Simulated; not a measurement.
Gap of wurtzite GaP, (10-10) cell, strained to AlAs (GaP held in this type, which need not be the stable form; held in plane at the lattice of AlAs), on one geometry relaxed at PBE.

Methods: r2SCAN (plane waves to 500 eV, PAW); HSE06 (plane waves to 420 eV, PAW). Geometries and values that name no level are of the first. Scalar-relativistic, without spin–orbit coupling. Its k-point mesh 8×5×5, Fermi–Dirac width 0.01 eV. HSE06 ran on meshes of its own (5×3×3); its edges and gaps are taken over the mesh and over extra points off it, mostly where PBE has its edges.

```
level   gap (eV)
------  --------
r2SCAN         ?
HSE06       1.66
```

Q: Some entries are withheld; supply them.

A: 
- r2SCAN, gap (eV): 1.23
